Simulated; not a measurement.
Output of an unnamed-code run (abridged):

```
WARN dft: RAYON_NUM_THREADS=1 ignored (pool sized by the plan → 1); use --threads N
Pseudopotentials: kind: paw
Pseudopotential: Fe, paw, valence charge 16
Pseudopotential: Rh, paw, valence charge 17
Crystal: 2 atoms, lattice volume = 27.191 Å³
Basis set: ecut = 420 eV, 515 PW (Γ)
Bands: 23, of which v1, the nominal top of the filled ones, is band 17 counted from 1 (16 counted from 0)
Symmetry: 8 space group operations
Space group: P4mm (ITA 99), of the structure as read, at distance tolerance 3.0e-5 Å
Magnetic group: BNS 99.163 (UNI 823), of the structure as read, at distance tolerance 3.0e-5 Å
k-points: 126 of 1331 (time reversal used)
PAW frozen core: Fe, regenerated for the run's functional, and the local potential with it
PAW frozen core: Rh, regenerated for the run's functional, and the local potential with it
Initial density: superposition of atomic densities (chi_scale 0.1, normalization cell)
Starting moments: Σ|m| = 5 μB on 2 of 2 sites
Initial wavefunctions: pseudopotential atomic-orbital guess
Eigensolver: davidson
Functional: x = slater, c = lda
SCF iter   1: F=—  HF=-10699.164774 eV  |F-HF|=—  |Δ(HF+E_count)|=         —  Δρ=6.37e-2 (↑6.17e-2 ↓6.37e-2)  dr2=3.01e0  dr2_m=2.87e-1  M=4.267 μB ∫|m|=4.276 μB  β_m=0.30  ethr=3.10e-3  ⟨swp⟩=4.8  Hψ=21950  notcnv=0
Mixer restart at iter 1: flushing history
all-band conjugate gradients solve this SCF's bands
preconditioner: auto → none
SCF iter   2: F=—  HF=-10698.384736 eV  |F-HF|=—  |Δ(HF+E_count)|=   7.80e-1  Δρ=4.44e-2 (↑3.21e-2 ↓4.44e-2)  dr2=1.15e0  dr2_m=1.35e-1  M=4.286 μB ∫|m|=4.303 μB  β_m=0.51  ethr=3.10e-3  ⟨swp⟩=2.1  Hψ=9304  notcnv=0  defer=309
SCF iter   3: F=—  HF=-10698.294043 eV  |F-HF|=—  |Δ(HF+E_count)|=   9.07e-2  Δρ=2.48e-2 (↑2.48e-2 ↓1.70e-2)  dr2=4.13e-1  dr2_m=6.68e-3  M=4.277 μB ∫|m|=4.314 μB  β_m=0.41  ethr=3.10e-3  ⟨swp⟩=2.5  Hψ=9556  notcnv=0  defer=309
SCF iter   4: F=—  HF=-10698.218867 eV  |F-HF|=—  |Δ(HF+E_count)|=   7.52e-2  Δρ=1.16e-2 (↑6.30e-3 ↓1.16e-2)  dr2=2.29e-2  dr2_m=1.42e-2  M=4.233 μB ∫|m|=4.272 μB  β_m=0.52  ethr=1.25e-3  ⟨swp⟩=2.3  Hψ=10076  notcnv=0  defer=296
SCF iter   5: F=—  HF=-10698.259158 eV  |F-HF|=—  |Δ(HF+E_count)|=   4.03e-2  Δρ=4.05e-3 (↑1.51e-3 ↓4.05e-3)  dr2=2.61e-3  dr2_m=1.83e-3  M=4.208 μB ∫|m|=4.254 μB  β_m=0.63  ethr=6.95e-5  ⟨swp⟩=2.4  Hψ=10362  notcnv=0  defer=296
SCF iter   6: F=—  HF=-10698.264167 eV  |F-HF|=—  |Δ(HF+E_count)|=   5.01e-3  Δρ=1.31e-3 (↑6.66e-4 ↓1.31e-3)  dr2=4.38e-4  dr2_m=1.41e-4  M=4.201 μB ∫|m|=4.249 μB  β_m=0.65  ethr=7.90e-6  ⟨swp⟩=1.7  Hψ=7432  notcnv=0  defer=296
SCF iter   7: F=—  HF=-10698.264497 eV  |F-HF|=—  |Δ(HF+E_count)|=   3.30e-4  Δρ=2.67e-4 (↑2.45e-4 ↓2.67e-4)  dr2=2.86e-6  dr2_m=1.55e-5  M=4.199 μB ∫|m|=4.248 μB  β_m=0.67  ethr=1.33e-6  ⟨swp⟩=2.0  Hψ=7978  notcnv=0  defer=296
SCF iter   8: F=—  HF=-10698.264508 eV  |F-HF|=—  |Δ(HF+E_count)|=   1.11e-5  Δρ=1.24e-4 (↑1.24e-4 ↓4.21e-5)  dr2=2.31e-6  dr2_m=1.33e-6  M=4.198 μB ∫|m|=4.247 μB  β_m=0.70  ethr=8.66e-9  ⟨swp⟩=2.0  Hψ=10078  notcnv=0  defer=296
SCF iter   9: F=—  HF=-10698.264507 eV  |F-HF|=—  |Δ(HF+E_count)|=   7.84e-7  Δρ=2.06e-5 (↑2.06e-5 ↓1.33e-5)  dr2=4.49e-8  dr2_m=5.77e-8  M=4.198 μB ∫|m|=4.247 μB  β_m=0.85  ethr=7.01e-9  ⟨swp⟩=2.1  Hψ=7991  notcnv=0  defer=296
SCF iter  10: F=—  HF=-10698.264507 eV  |F-HF|=—  |Δ(HF+E_count)|=   1.15e-7  Δρ=1.10e-5 (↑2.23e-6 ↓1.10e-5)  dr2=5.97e-8  dr2_m=5.74e-9  M=4.198 μB ∫|m|=4.247 μB  β_m=0.88  ethr=1.36e-10  ⟨swp⟩=2.0  Hψ=9041  notcnv=0  defer=296
SCF iter  11: F=-10698.264507 eV  HF=-10698.264507 eV  |F-HF|=3.27e-8  |Δ(HF+E_count)|=   9.05e-9  Δρ=7.75e-6 (↑2.50e-6 ↓7.75e-6)  dr2=3.57e-8  dr2_m=2.43e-9  M=4.198 μB ∫|m|=4.247 μB  ethr=1.36e-10  ⟨swp⟩=5.0  Hψ=20102  notcnv=0
SCF 1 converged in 11 iterations: F = -10698.264507 eV  dr2 = 3.57e-8
SCF converged after 11 iterations
Magnetization: 4.1984 μB (18.5992 up, 14.4008 down)
Absolute magnetization: 4.2473 μB (∫|ρ↑−ρ↓|, with the PAW one-centre terms)
Spin contamination: 0.0445 ħ² per cell (⟨S²⟩ above its minimum at these occupations)
Per-site moments (μB) at R_I (Å): [(3.1402304031731303, 1.062450335695194), (1.0044971183417293, 1.062450335695194)]
Free energy (F): -10698.264507 eV
Harris-Foulkes:  -10698.264507 eV  (|F-HF|=3.27e-8)
Internal energy: -10698.253353 eV  (E = F + TS)
E sigma→0 (E₀):  -10698.258930 eV
Entropy (-TS):   -0.011154 eV (-5.577 meV/atom)
Fermi energy:    18.759292 eV
--- Per-component energies (eV) ---
  E_band       = -357.760310
  E_kinetic    = 918.195236
  E_local      = -3842.895432  (includes V_loc(G=0)·N_el)
  E_nonlocal   = 588.089829
  E_hartree    = 1490.733173
  E_xc         = -335.586091
  E_vxc        = -426.936482  (∫ρ·V_xc dr)
  E_paw        = -4771.649011  (= ΣΔE_a)
  E_vpaw       = -575.680397  (= ΣTr[D̂ρ^β])
  E_aug_tail   = 0.001593  (compensation charges beyond the density's cutoff)
  E_ewald      = -4746.166668
  E_core_change = 1.024018  (= ΣΔE_core)
  E_smearing   = -0.011154  (= −TS)
  E_closure    = -0.000000  (closes the sum)
  Σ components = -10698.264507   (vs F -10698.264507, Δ=0.00e0)
--- Forces (eV/Å), atoms counted from 1 ---
  atom   1  Fe    -0.00000000     0.00000000    -0.17575123
  atom   2  Rh     0.00000000     0.00000000     0.17576149
  max |Σ_I F_I| component: 1.03e-5 eV/Å
--- Stress (GPa, compression-positive) ---
      -14.836811       0.000000       0.000000
        0.000000     -14.836811       0.000000
        0.000000       0.000000     -14.880486
  P = ⅓ Tr σ = -14.8514 GPa (-148.514 kbar)
  The stress holds the Pulay correction. Without it, at fixed plane waves, as pw.x and ABINIT print it: P = -14.9542 GPa
--- Band table (eV; the first three rows and the last of 252) ---
  k-point 0 ↑: bands = ["-69.6777", "-59.9544", "-36.0739", "-36.0736", "-36.0736", "-27.8586", "-27.8586", "-27.8561", "10.3853", "13.0474", "13.0587", "15.4343", "15.4457", "15.4457", "16.9888", "17.0047", "18.4203", "18.4203", "18.4322", [...]
  k-point 1 ↑: bands = ["-69.6775", "-59.9537", "-36.0762", "-36.0732", "-36.0732", "-27.8665", "-27.8581", "-27.8581", "10.5484", "13.1195", "13.1523", "15.4465", "15.4465", "15.4807", "16.9195", "17.0240", "18.2346", "18.2346", "18.3761", [...]
  k-point 2 ↑: bands = ["-69.6770", "-59.9520", "-36.0825", "-36.0723", "-36.0723", "-27.8941", "-27.8568", "-27.8568", "11.0207", "13.3315", "13.4067", "15.4575", "15.4575", "15.6150", "16.6716", "17.1240", "17.7711", "17.7711", "18.2158", [...]
  k-point 125 ↓: bands = ["-66.1826", "-59.1510", "-32.7187", "-32.7183", "-32.7182", "-27.1712", "-27.1710", "-27.1695", "14.8085", "14.8935", "14.8953", "17.1441", "17.1470", "17.1487", "19.1404", "19.1414", "19.8690", "19.8699", "26.0035", [...]
```

The structure:

```
CELL_PARAMETERS angstrom
      3.00705     0.00000     0.00000
      0.00000     3.00705     0.00000
      0.00000     0.00000     3.00705
ATOMIC_POSITIONS crystal
  Fe 0.00000 0.00000 0.01663
  Rh 0.50000 0.50000 0.50000
```
Moments meant for the start (each program seeds them in its own way; μB, in the order of the atoms Fe Rh): 4.0 1.0.

Write an input that gives this output.

Other spellings and defaults could give the same log, and not every line can be read from it. The input that was run (DFT, LDA (PW92), plane waves, default PAW files made with PBE):

Unnamed-code input:
```yaml
# FeRh
crystal:
  lattice:
    - [3.007050, 0.000000, 0.000000]
    - [0.000000, 3.007050, 0.000000]
    - [0.000000, 0.000000, 3.007050]
  atoms:
    - { symbol: Fe, position_ang: [0.000000, 0.000000, 0.050001], spin: 4.0 }
    - { symbol: Rh, position_ang: [1.503525, 1.503525, 1.503525], spin: 1.0 }
basis:
  ecutwfc: 420.0
kpoints:
  mp_grid: { grid: [11, 11, 11] }
hamiltonian:
  xc: lda
  pseudopotentials: { kind: paw }
magnetization:
  spin_polarized: true
scf:
  occupations: { method: gaussian, width: 0.1 }
output:
  forces: true
  eigenvalues: true
  stress: true
```

The starting cell comes from a database of computed structures (which also holds hypothetical and non-ambient phases and stackings), without a prior relaxation at this level. Its lattice was rescaled by up to half a per cent. One atom was moved a little off its site on purpose. The magnetic order is the ferromagnetic one reached from the typed start. FeRh's ground state is antiferromagnetic, with neighbouring Fe moments opposed, which this two-atom cell with its single Fe atom cannot hold. With a pressure of about -15 GPa the cell is away from its equilibrium volume at this level. The unnamed code's pressure includes its estimate of the finite-basis (Pulay) stress.

The unnamed code is a first-principles code.
